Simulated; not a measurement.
**How far PBE and PBEsol part for TiO2, tensor shear ε_xy = −3.20 %**

The reference is TiO₂ in the anatase structure (space group I4_1/amd, No. 141; a = 3.7988 Å, c = 9.7008 Å). Axes: x, y, z lie along a, b, c of the conventional cell.

(Cell as relaxed with PBE.)

Levels (PAW): PBE (420 eV, no spin-orbit coupling); PBEsol (420 eV, without spin-orbit coupling).

Each level relaxes its own structure.

```csv
base,PBE,PBEsol
volume per atom,11.67 Å³,11.31 Å³
lattice parameter a,379.9 pm,377.0 pm
band gap,2.13 eV,2.11 eV
```

Modification: a pure shear with ε_xy = ε_yx = -0.0320, atoms relaxed at fixed cell.

| quantity | PBE | PBEsol |
|---|---|---|
| shortest interatomic distance | 194.7 pm | 192.9 pm |
| band gap | 2.08 eV | 2.06 eV |
| shift of the gap caused by the change | -0.04 eV | -0.04 eV |
| smallest direct gap | 2.30 eV | 2.31 eV |

PBE's shortest interatomic distance lies 1.8 pm above PBEsol's (0.9 %); PBE's band gap lies 0.02 eV above PBEsol's; PBE's smallest direct gap lies 0.01 eV below PBEsol's; the two agree on the shift of the gap caused by the change. Neither level is exact; PBEsol is the comparison here, not a measurement.

The cells carry an imposed strain or load. Stability against distortions was not tested. The final runs are not spin-polarised.
